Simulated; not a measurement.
The reference is GaCuSe₂ in the chalcopyrite structure (space group I-42d, No. 122; a = 5.672 Å, c = 11.263 Å). Axes: x, y, z lie along a, b, c of the conventional cell.

The values are results of PBE, scalar-relativistic without spin-orbit coupling, not measurements.

Before the change:

The pressure is 0.0 GPa.

One thing is altered: uniaxial strain ε_xx = −5.24 %, all other strain components held at zero; the atoms relax in the strained cell.

Problem. What happens to the pressure?

Solution. The pressure (mean of the normal stresses, compression positive) goes from zero to 3.6 GPa.

Problem. How does this affect the largest internal atomic displacement?

Solution. The largest internal atomic displacement comes out as 0.020 Å.

Problem. What does the calculation give for the valence-band top at Γ after the change?

Solution. The valence-band top at Γ (three highest levels, from the VBM) comes out as 0.00, -0.05, -0.16 eV.

The levels and masses belong to the bands next to the band gap. No phonon test of stability was made. The final runs are not spin-polarised.
